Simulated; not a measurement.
The parent structure is ZnGeP$_{2}$ in the chalcopyrite structure (space group I-42d, No. 122; a = 5.4242 Å, c = 10.7096 Å). Axes: x, y, z lie along a, b, c of the conventional cell.

Modification: biaxial strain −0.56 %, plane normal [001], relaxed out of plane (Cartesian); in-plane vectors clamped, the third vector and the atoms free.

Levels (PAW, earlier PAW set): PBEsol (420 eV, no spin-orbit coupling); PBEsol+SOC (420 eV, noncollinear with spin-orbit coupling).

The geometry is relaxed with PBEsol.

```
Property                                      Value
----------------------------  ---------------------
PBEsol valence-band top at Γ  0.00, -0.01, -0.01 eV
PBEsol pressure                            5.1 kbar
PBEsol band gap                             1.08 eV
PBEsol smallest direct gap                  1.32 eV
```

With PBEsol+SOC at the same geometry, the valence-band top at Γ (three highest Kramers pairs, from the VBM) becomes 0.00, -0.01, -0.08 eV (PBEsol: 0.00, -0.01, -0.01 eV); the pressure stays essentially unchanged (5.1 kbar against 5.0 kbar); the band gap shrinks by 0.02 eV, from 1.08 eV to 1.06 eV; the smallest direct gap shrinks by 0.02 eV (1.32 eV → 1.30 eV).

Single points use the geometry relaxed with PBEsol. The spin-orbit shifts are approximate. No phonon test of stability was made.
